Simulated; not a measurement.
Take VBi (space group P6_3/mmc, No. 194; a = 4.7633 Å, c = 5.5013 Å; ferromagnetic; a hypothetical phase, not in the database extracts checked) as the base.

All numbers come from PBEsol (plane waves to 420 eV, PAW, no spin-orbit coupling).

Base values:

```
Item                    Value
--------------  -------------
Magnetic state  ferromagnetic
Density            7.99 g/cm³
```

One thing is altered: every Bi is replaced by Fe, then cell and atoms are relaxed.

Tabulated Pauling electronegativity and covalent radius: Bi 2.02, 1.48 Å; Fe 1.83, 1.32 Å.

### Question
What happens to the magnetic state?

### Answer
The magnetic state goes from ferromagnetic to non-magnetic.

### Question
How does this affect the density?

### Answer
The density shrinks by 1.87 g/cm³ (7.99 g/cm³ → 6.12 g/cm³).

The magnetic state is the one reached from the starting moments; the real material's order can differ, and small cells can't hold many antiferromagnetic ones. No symmetry-breaking start was tried for VFe, and neither phase was tested for stability. As relaxed here, VFe is a hypothetical phase, not in the database extracts checked. Starting moments died away, wholly or in part, for Bi → Fe; another magnetic solution may exist. The base started in P6_3mc and relaxed to P6_3/mmc at this level. Spin-polarised in the final run: base; the other runs are not.

The program is a first-principles code.
